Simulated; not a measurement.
A structure of Rh 9R (hch) (a stacking that need not occur in nature) off equilibrium:

```xyz
9
Lattice="2.7096 0.0000 0.0000 -1.3548 2.3466 0.0000 0.0000 0.0000 19.9114" Properties=species:S:1:pos:R:3 pbc="T T T"
Rh     0.0000     0.0000     0.0000
Rh     0.0000     3.1288     2.2124
Rh     0.0000     1.5644     4.4248
Rh     0.0000     3.1288     6.6371
Rh     0.0000     1.5644     8.8495
Rh     0.0000     0.0000    11.0619
Rh     0.0000     1.5644    13.2743
Rh     0.0000     0.0000    15.4866
Rh     0.0000     3.1288    17.6990
```

Level of theory: PBE (plane waves to 420 eV, PAW). Scalar-relativistic, without spin–orbit coupling. Its k-point mesh 27×27×5, Fermi–Dirac width 0.1 eV.

Question: What forces act on the atoms (eV/Å, in the order given), and what is the pressure?

Answer: 
```csv
atom,Fx,Fy,Fz
Rh1,0.000,0.000,0.146
Rh2,0.000,0.000,0.000
Rh3,0.000,0.000,-0.146
Rh4,0.000,0.000,0.146
Rh5,0.000,0.000,0.000
Rh6,0.000,0.000,-0.146
Rh7,0.000,0.000,0.146
Rh8,0.000,0.000,0.000
Rh9,0.000,0.000,-0.146
```

Pressure: 0.69 GPa.
